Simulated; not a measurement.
**CuI, response to strain**

Consider CuI in the zinc blende structure (space group F-43m, No. 216; a = 5.862 Å). Axes: x, y, z lie along the cube axes.

Strains are applied to the cell and any free atomic positions relax; under biaxial strain the out-of-plane vector relaxes too.

The values are results of Kohn–Sham DFT with the LDA functional, run with PAW and 420 eV plane waves, no spin-orbit coupling, not measurements.

Candidates:
(a) biaxial strain +1.67 %, plane normal [111], relaxed out of plane
(b) biaxial strain −2.50 %, plane normal [111], relaxed out of plane
(c) biaxial strain +1.25 %, plane normal [111], relaxed out of plane
(d) biaxial strain −0.83 %, plane normal [111], relaxed out of plane

**Question.** Order them by out-of-plane strain, lowest first.

**Answer.** (a) biaxial strain +1.67 %, plane normal [111], relaxed out of plane (-1.35 %), (c) biaxial strain +1.25 %, plane normal [111], relaxed out of plane (-1.02 %), (d) biaxial strain −0.83 %, plane normal [111], relaxed out of plane (+0.71 %), (b) biaxial strain −2.50 %, plane normal [111], relaxed out of plane (+2.20 %)

Stability against distortions was not tested. The final runs are not spin-polarised.
